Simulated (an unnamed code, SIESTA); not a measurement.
An unnamed-code input for a self-consistent single point of SbAs (R3m, 2 atoms in the cell) (DFT, PBEsol with spin-orbit coupling, plane waves, PAW files made with PBE):

Unnamed-code input:
```yaml
crystal:
  lattice:
    - [2.03271500, 1.17358900, 3.71659300]
    - [-2.03271500, 1.17358900, 3.71659300]
    - [0.00000000, -2.34717700, 3.71659300]
  atoms:
    - { symbol: Sb, position: [0.22910000, 0.22910000, 0.22910000] }
    - { symbol: As, position: [0.77089700, 0.77089700, 0.77089700] }
kpoints:
  mp_grid:
    grid: [7, 7, 7]
hamiltonian:
  xc: pbesol
  pseudopotentials:
    paw: { folder: ./paw }
    kind: paw_fr
magnetization:
  noncollinear: true
  spin_orbit: true
scf:
  occupations:
    method: fermi_dirac
    width: 0.1
output:
  forces: true
  eigenvalues: true
  stress: true
```

Q: Write the same calculation as an input for SIESTA.

A: One input that does it (others would too):

```
# files in the folder: Sb.psml As.psml (PseudoDojo PBEsol fully relativistic)
SystemName  SbAs
SystemLabel siesta

NumberOfAtoms                2
NumberOfSpecies              2
%block ChemicalSpeciesLabel
  1 51 Sb
  2 33 As
%endblock ChemicalSpeciesLabel
LatticeConstant              1.0 Ang
%block LatticeVectors
     2.032715000    1.173589000    3.716593000
    -2.032715000    1.173589000    3.716593000
     0.000000000   -2.347177000    3.716593000
%endblock LatticeVectors
AtomicCoordinatesFormat      Ang
%block AtomicCoordinatesAndAtomicSpecies
     0.000000000    0.000000229    2.554414369  1
    -0.000000000    0.000000771    8.595331182  2
%endblock AtomicCoordinatesAndAtomicSpecies

XC.functional                GGA
XC.authors                   PBEsol
PAO.BasisSize                DZP
PAO.EnergyShift              0.01 Ry
MeshCutoff                   400 Ry
%block kgrid.MonkhorstPack
    7   0   0  0.0
    0   7   0  0.0
    0   0   7  0.0
%endblock kgrid.MonkhorstPack
OccupationFunction           FD
ElectronicTemperature        1160.45 K
Spin                         spin-orbit
%block DM.InitSpin
  1 0.00 0.00 0.00
  2 0.00 0.00 0.00
%endblock DM.InitSpin

MaxSCFIterations             150
SCF.Mixer.Method             Pulay
SCF.Mixer.Weight             0.1
SCF.Mixer.History            8
SCF.DM.Tolerance             1.0E-04
Diag.ParallelOverK           true
WriteForces                  true
```

Basis, cutoffs, solver keys and any potentials are the target program's own. This input uses DFT, GGA PBEsol with spin-orbit coupling, numerical atomic orbitals DZP, PseudoDojo PBEsol fully relativistic norm-conserving potentials (rewritten from UPF to PSML).

The starting cell comes from a database of computed structures (which also holds hypothetical and non-ambient phases and stackings), without a prior relaxation at this level.
